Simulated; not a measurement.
Antifluorite Li2Se was calculated with LDA (plane waves, PAW).

Numerical settings: plane-wave cutoff 520 eV, 12×12×12 k mesh, perturbation theory, force constants from a 4×4×4 q mesh, scalar-relativistic PAW data made under PBE.

Question: What does this level give for the zero-point energy?

Answer: 
* **zero-point energy**: 0.049 eV/atom
